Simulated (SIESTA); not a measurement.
A self-consistent single point of ZrGe (Pnma, 8 atoms in the cell) with SIESTA.

Computed with GGA PBEsol with spin-orbit coupling, numerical atomic orbitals DZP, PseudoDojo PBEsol fully relativistic norm-conserving potentials (rewritten from UPF to PSML) (SIESTA 5.4.2).

```xyz
8
Lattice="7.0961 0.0000 0.0000 0.0000 3.9151 0.0000 0.0000 0.0000 5.4127" Properties=species:S:1:pos:R:3 pbc="T T T"
Zr     1.2495     0.9788     3.4148
Zr     5.8466     2.9363     1.9979
Zr     2.2986     2.9363     0.7085
Zr     4.7976     0.9788     4.7043
Ge     0.3429     0.9788     0.8238
Ge     6.7532     2.9363     4.5890
Ge     3.2052     2.9363     3.5301
Ge     3.8910     0.9788     1.8826
```

Reference input (self-consistent single point, DFT, GGA PBEsol, numerical atomic orbitals DZP, PseudoDojo PBEsol standard norm-conserving potentials (rewritten from UPF to PSML)): XC.functional = GGA; XC.authors = PBEsol; potentials = PseudoDojo PBEsol standard; PAO.BasisSize = DZP; PAO.EnergyShift = 0.01 Ry; MeshCutoff = 300 Ry; kgrid.MonkhorstPack = 3 4 3; OccupationFunction = MP; OccupationMPOrder = 0; ElectronicTemperature = 272 meV; MaxSCFIterations = 150; SCF.Mixer.Method = Pulay. This run's input differs from it in these lines:

```diff
@@ -1,2 +1,2 @@
-# files in the folder: Zr.psml Ge.psml (PseudoDojo PBEsol standard)
+# files in the folder: Zr.psml Ge.psml (PseudoDojo PBEsol fully relativistic)
 SystemName  ZrGe
@@ -41,2 +41,13 @@
 ElectronicTemperature        272.0 meV
+Spin                         spin-orbit
+%block DM.InitSpin
+  1 0.00 0.00 0.00
+  2 0.00 0.00 0.00
+  3 0.00 0.00 0.00
+  4 0.00 0.00 0.00
+  5 0.00 0.00 0.00
+  6 0.00 0.00 0.00
+  7 0.00 0.00 0.00
+  8 0.00 0.00 0.00
+%endblock DM.InitSpin
```

Output (repeated stretches shortened):

```
        iscf     Eharris(eV)        E_KS(eV)     FreeEng(eV)     dDmax    Ef(eV) dHmax(eV)
   scf:    1   -15184.454445   -15213.167833   -15213.238926  0.567554 -4.230309  3.741426
     spin moment: {S} , |S| = {    0.00000   -0.00000    0.00000 }     0.00000
   scf:    2   -15215.345407   -15214.355093   -15214.428679  0.035039 -4.436439  1.900505
     spin moment: {S} , |S| = {    0.00000   -0.00000   -0.00000 }     0.00000
   scf:    3   -15215.142328   -15214.821411   -15214.900882  0.032604 -4.652335  0.907948
     spin moment: {S} , |S| = {   -0.00000    0.00000    0.00000 }     0.00000
   [... lines left out ...]
     spin moment: {S} , |S| = {   -0.00000    0.00000   -0.00000 }     0.00000
   scf:   10   -15214.857550   -15214.857545   -15214.939487  0.000016 -4.697832  0.000732
     spin moment: {S} , |S| = {    0.00000    0.00000   -0.00000 }     0.00000
   scf:   11   -15214.857544   -15214.857545   -15214.939487  0.000011 -4.697761  0.000012
     spin moment: {S} , |S| = {   -0.00000   -0.00000    0.00000 }     0.00000
   scf:   12   -15214.857546   -15214.857545   -15214.939487  0.000001 -4.697761  0.000008
     spin moment: {S} , |S| = {    0.00000   -0.00000   -0.00000 }     0.00000
SCF Convergence by DM+H criterion
max |DM_out - DM_in|         :     0.0000006029
max |H_out - H_in|      (eV) :     0.0000083168
SCF cycle converged after 12 iterations

Using DM_out to compute the final energy and forces

siesta: E_KS(eV) =           -15214.8575

siesta: E_KS - E_eggbox =    -15214.8575

siesta: Atomic forces (eV/Ang):
     1    0.137011   -0.000000    0.037888
     2   -0.137011   -0.000000   -0.037888
     3   -0.137011   -0.000000    0.037888
     4    0.137011   -0.000000   -0.037888
     5    0.081556    0.000000    0.214452
     6   -0.081556    0.000000   -0.214452
     7   -0.081556    0.000000    0.214452
     8    0.081556   -0.000000   -0.214452
   Tot    0.000001    0.000000   -0.000000
   Max    0.214452
   Res    0.110188    sqrt( Sum f_i^2 / 3N )
   Max    0.214452    constrained

   [... lines left out ...]
siesta: FreeEng =    -15214.939487
   [... lines left out ...]
siesta:     0.024855   -0.000000   -0.000000
siesta:    -0.000000    0.008979   -0.000000
siesta:    -0.000000   -0.000000    0.015598

siesta: Cell volume =        150.377721 Ang**3

siesta: Pressure (static):
siesta:                Solid            Molecule  Units
siesta:          -0.00017946         -0.00014793  Ry/Bohr**3
siesta:          -0.01647744         -0.01358206  eV/Ang**3
siesta:         -26.39976345        -21.76086194  kBar
```

The run converged in 12 iterations. Against the reference run the pressure moves little (-2.56 to -2.64 GPa), the largest force hardly changes (0.227 to 0.229 eV/Å) and the spacing between the highest filled and lowest empty levels on the k-mesh goes from 0.256 to 0.238 eV. That spacing is no evidence of a band gap: the 3 × 4 × 3 mesh is coarse, and bands can cross between its points.

The starting cell comes from a database of computed structures (which also holds hypothetical and non-ambient phases and stackings), without a prior relaxation at this level. Values carry the incompleteness of an atom-centred basis.

Cost on one core of a shared machine: roughly 3 min.
